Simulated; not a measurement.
# WS2: response to strain

Base system: WS₂ in the 2H-MoS2 type structure (space group P6_3/mmc, No. 194; a = 3.154 Å, c = 12.141 Å; layered, stacked along the Cartesian z axis). Axes: x lies along a and z along c of the hexagonal cell.

Strains are applied to the cell and any free atomic positions relax; under biaxial strain the out-of-plane vector relaxes too.

Levels (PAW, earlier PAW set): PBE-D3(BJ) (420 eV, no spin-orbit coupling); r2SCAN+rVV10 (500 eV, no spin-orbit coupling).

The base cell above is that of PBE-D3(BJ); each level relaxes its own structures.

```json
[
 {"case": "biaxial strain −4.70 %, plane normal [001], relaxed out of plane", "band gap, PBE-D3(BJ)": "1.01 eV", "band gap, r2SCAN+rVV10": "1.37 eV"},
 {"case": "isotropic strain −1.49 %", "band gap, PBE-D3(BJ)": "0.79 eV", "band gap, r2SCAN+rVV10": "1.07 eV"},
 {"case": "uniaxial strain ε_xx = −1.36 %", "band gap, PBE-D3(BJ)": "0.88 eV", "band gap, r2SCAN+rVV10": "1.14 eV"},
 {"case": "uniaxial strain ε_zz = +0.53 %", "band gap, PBE-D3(BJ)": "0.91 eV", "band gap, r2SCAN+rVV10": "1.16 eV"},
 {"case": "tensor shear ε_xz = +1.96 %", "band gap, PBE-D3(BJ)": "0.88 eV", "band gap, r2SCAN+rVV10": "1.13 eV"},
 {"case": "strain tensor (xx, yy, zz, yz, xz, xy) = (+1.14, +1.82, −0.36, +0.00, +1.17, +0.36) %", "band gap, PBE-D3(BJ)": "0.87 eV", "band gap, r2SCAN+rVV10": "0.95 eV"},
 {"case": "tensor shear ε_xz = −0.29 %", "band gap, PBE-D3(BJ)": "0.89 eV", "band gap, r2SCAN+rVV10": "1.13 eV"},
 {"case": "tensor shear ε_yz = +0.32 %", "band gap, PBE-D3(BJ)": "0.89 eV", "band gap, r2SCAN+rVV10": "1.13 eV"}
]
```

PBE-D3(BJ) lies below r2SCAN+rVV10 in every row, by 0.08 eV to 0.36 eV. They disagree on the order of strain tensor (xx, yy, zz, yz, xz, xy) = (+1.14, +1.82, −0.36, +0.00, +1.17, +0.36) % and isotropic strain −1.49 %.

With W present, leaving out spin-orbit coupling can change the band edges. Whether these cells are dynamically stable was not tested.
